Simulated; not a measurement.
The reference is Mg in the hcp (Mg type) structure (space group P6_3/mmc, No. 194; a = 3.1751 Å, c = 5.1628 Å; relaxed with 0.1 eV smearing). Axes: x lies along a and z along c of the hexagonal cell.

Calculations: plane-wave PAW DFT at the PBEsol level (unnamed code 420 eV), no spin-orbit coupling.

Now apply this change: every lattice vector is stretched by 3.00 %; the atoms relax in the strained cell.

Problem. Predict the stress tensor and what it implies for the stiffness.

Solution. Stress of the strained cell less that of the base (GPa, compression positive):
```
   -2.8     0.0     0.0
    0.0    -2.8     0.0
    0.0     0.0    -2.7
```

Then B = −ΔP/(ΔV/V₀) with ΔV/V₀ = 0.0927 gives secant stiffness values (nonlinear terms included at this strain): B (at held cell shape, above the free-shape value) ≈ 30 GPa.

As a check, the harmonic strain energy −½ V₀ Δσ:ε is 17 meV/atom; the computed energy rise is 19 meV/atom.

Whether these cells are dynamically stable was not tested.
